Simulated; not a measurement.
rock salt KCl, quasi-harmonic lattice dynamics with PBEsol.

```json
[
 {"T (K)": "50", "α_L (10⁻⁶/K)": "16.7", "C_P (J/mol/K)": "23.5", "bulk modulus B_T (GPa)": "17.6", "γ": "1.39"},
 {"T (K)": "100", "α_L (10⁻⁶/K)": "33.4", "C_P (J/mol/K)": "40.8", "bulk modulus B_T (GPa)": "17.0", "γ": "1.58"},
 {"T (K)": "150", "α_L (10⁻⁶/K)": "40.1", "C_P (J/mol/K)": "46.6", "bulk modulus B_T (GPa)": "?", "γ": "1.63"},
 {"T (K)": "200", "α_L (10⁻⁶/K)": "44.3", "C_P (J/mol/K)": "49.3", "bulk modulus B_T (GPa)": "15.7", "γ": "1.66"},
 {"T (K)": "300", "α_L (10⁻⁶/K)": "51.1", "C_P (J/mol/K)": "52.6", "bulk modulus B_T (GPa)": "14.3", "γ": "1.72"},
 {"T (K)": "350", "α_L (10⁻⁶/K)": "54.7", "C_P (J/mol/K)": "54.0", "bulk modulus B_T (GPa)": "13.6", "γ": "1.75"},
 {"T (K)": "400", "α_L (10⁻⁶/K)": "58.9", "C_P (J/mol/K)": "55.5", "bulk modulus B_T (GPa)": "12.8", "γ": "1.78"},
 {"T (K)": "450", "α_L (10⁻⁶/K)": "64.2", "C_P (J/mol/K)": "57.2", "bulk modulus B_T (GPa)": "?", "γ": "1.81"}
]
```

Q: What belongs in the gaps?

A: 
- 150, bulk modulus B_T (GPa): 16.4
- 450, bulk modulus B_T (GPa): 11.9

The crystal is held in this phase throughout; melting and phase transitions are not modelled.

The PAW data sets were generated under PBE and serve the other functionals too.
